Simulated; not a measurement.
## GaP, response to strain

Consider GaP in the zinc blende structure (space group F-43m, No. 216; a = 5.451 Å). Axes: x, y, z lie along the cube axes.

Strains are applied to the cell and any free atomic positions relax.

Calculations: r2SCAN/PAW, spin-orbit coupling left out.

Candidates:
(a) uniaxial strain ε_zz = +1.00 %
(b) uniaxial strain ε_zz = +3.00 %
(c) uniaxial strain ε_zz = +2.00 %
(d) uniaxial strain ε_zz = +1.50 %

Notes on the quantities. energy relative to the base: free energy F.

Problem. Order them by energy relative to the base, highest first.

Solution. (b) uniaxial strain ε_zz = +3.00 % (+7.9 meV/atom), (c) uniaxial strain ε_zz = +2.00 % (+3.5 meV/atom), (d) uniaxial strain ε_zz = +1.50 % (+2.0 meV/atom), (a) uniaxial strain ε_zz = +1.00 % (+0.9 meV/atom)

Stability against distortions was not tested.
